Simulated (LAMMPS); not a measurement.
Size series of Si (diamond structure), shape wire: energies at 0 K of the shapes as cut and relaxed, without annealing.

All values are model results, not measurements: classical MD, pair style edip, file Si.edip; code LAMMPS.

```json
[
 {"atoms": "150", "energy above bulk": "0.656 eV/atom"},
 {"atoms": "534", "energy above bulk": "0.421 eV/atom"},
 {"atoms": "1158", "energy above bulk": "0.264 eV/atom"}
]
```

Caution: the potential energy dips on heating as the particle rearranges, so no melting point is read from it.
